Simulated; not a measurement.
A self-consistent single point of YbCuPb (P6_3/mmc, 6 atoms in the cell) with the unnamed code.

Computed with PBEsol with spin-orbit coupling, PAW files made with PBE (plane waves; the unnamed code).

```yaml
crystal:
  lattice:
    - [4.82513, 0.00000, 0.00000]
    - [-2.41257, 4.17869, 0.00000]
    - [0.00000, 0.00000, 7.34417]
  atoms:
    - { symbol: Yb, position: [0.00000, 0.00000, 0.50000] }
    - { symbol: Yb, position: [0.00000, 0.00000, 0.00000] }
    - { symbol: Cu, position: [0.66667, 0.33333, 0.25000] }
    - { symbol: Cu, position: [0.33333, 0.66667, 0.75000] }
    - { symbol: Pb, position: [0.66667, 0.33333, 0.75000] }
    - { symbol: Pb, position: [0.33333, 0.66667, 0.25000] }
```

Reference input (self-consistent single point, DFT, PBEsol, plane waves, PAW files made with PBE): basis.ecutwfc = 420 eV; kpoints.mp_grid.grid = 5 5 3; hamiltonian.xc = pbesol; hamiltonian.pseudopotentials = {kind: paw} (the program's default PAW files); scf.occupations.method = fermi_dirac; scf.occupations.width = 0.1 eV. This run's input differs from it in these lines:

Unnamed-code input:
```diff
@@ -19,3 +19,6 @@
   xc: pbesol
-  pseudopotentials: { paw: { folder: ./paw }, kind: paw }
+  pseudopotentials: { paw: { folder: ./paw }, kind: paw_fr }
+magnetization:
+  noncollinear: true
+  spin_orbit: true
 scf:
```

Log, with long lists cut:

```
SCF iter   1: F=—  HF=-64155.064008 eV  |F-HF|=—  |Δ(HF+E_count)|=         —  Δρ=4.33e-2  dr2=2.08e0  dr2_m=0.00e0 (ungated)  ethr=3.10e-3  |M|=0.00e0 ∫|m|=0.00e0 μB  |m|>n=0.0e0 m-floor=0.0e0 τ_xc=0.0e0  β_m=0.30  ⟨swp⟩=7.5  Hψ=3801  notcnv=0  defer=26
all-band conjugate gradients solve this SCF's bands
preconditioner: auto → Kerker (q_TF=auto, 2.612 Å⁻¹)
spin=Noncollinear: Kerker preconditioning applied to the charge; magnetization (m_x, m_y, m_z) channels mix plain (no charge-response kernel on spin).
   [... lines left out ...]
SCF iter  15: F=—  HF=-64154.685589 eV  |F-HF|=—  |Δ(HF+E_count)|=   1.78e-7  Δρ=7.19e-5  dr2=6.23e-6  dr2_m=0.00e0 (ungated)  ethr=7.85e-9  |M|=0.00e0 ∫|m|=0.00e0 μB  |m|>n=0.0e0 m-floor=0.0e0 τ_xc=0.0e0  β_m=0.69  ⟨swp⟩=1.1  Hψ=658  notcnv=0  defer=82
SCF iter  16: F=-64154.685589 eV  HF=-64154.685589 eV  |F-HF|=6.50e-8  |Δ(HF+E_count)|=   3.10e-7  Δρ=4.76e-6  dr2=2.98e-8  dr2_m=0.00e0 (ungated)  ethr=8.77e-11  |M|=0.00e0 ∫|m|=0.00e0 μB  |m|>n=0.0e0 m-floor=0.0e0 τ_xc=0.0e0  ⟨swp⟩=13.5  Hψ=4951  notcnv=0
SCF 1 converged in 16 iterations: F = -64154.685589 eV  dr2 = 2.98e-8
Magnetization: |M| = 0.0000 μB,  M = (+0.0000, +0.0000, +0.0000) μB
Absolute magnetization: 0.0000 μB (∫|m|)
  site 0: m = (+0.0000, +0.0000, +0.0000) μB, |m| = 0.0000 μB  (R = 1.38 Å)
  site 1: m = (+0.0000, +0.0000, +0.0000) μB, |m| = 0.0000 μB  (R = 1.38 Å)
  site 2: m = (+0.0000, +0.0000, +0.0000) μB, |m| = 0.0000 μB  (R = 1.15 Å)
  site 3: m = (+0.0000, +0.0000, +0.0000) μB, |m| = 0.0000 μB  (R = 1.15 Å)
  site 4: m = (+0.0000, +0.0000, +0.0000) μB, |m| = 0.0000 μB  (R = 1.15 Å)
  site 5: m = (+0.0000, +0.0000, +0.0000) μB, |m| = 0.0000 μB  (R = 1.15 Å)
Free energy (F): -64154.685589 eV
Internal energy: -64154.362429 eV  (E = F + TS)
E sigma→0 (E₀):  -64154.524009 eV
Entropy (-TS):   -0.323160 eV (-53.860 meV/atom)
Fermi energy:    11.911173 eV
   [... lines left out ...]
  atom   1  Yb     0.00000000    -0.00000000     0.00000000
   [... zero for the other atoms too ...]
--- Stress (GPa, compression-positive) ---
       -7.754273      -0.000000       0.000000
        0.000000      -7.754273       0.000000
        0.000000       0.000000      -5.184076
  P = ⅓ Tr σ = -6.8975 GPa (-68.975 kbar)
  The stress holds the Pulay correction. Without it, at fixed plane waves, as pw.x and ABINIT print it: P = -6.9939 GPa
```

The run converged in 16 iterations. Against the reference run the pressure goes from -6.25 to -6.90 GPa.

The starting cell comes from a database of computed structures (which also holds hypothetical and non-ambient phases and stackings), without a prior relaxation at this level. Its lattice was rescaled by a random factor within 2.5 % of one. With a pressure of about -7 GPa the cell is away from its equilibrium volume at this level. The unnamed code's pressure includes its estimate of the finite-basis (Pulay) stress.

Cost on one core of a shared machine: roughly 30 s.
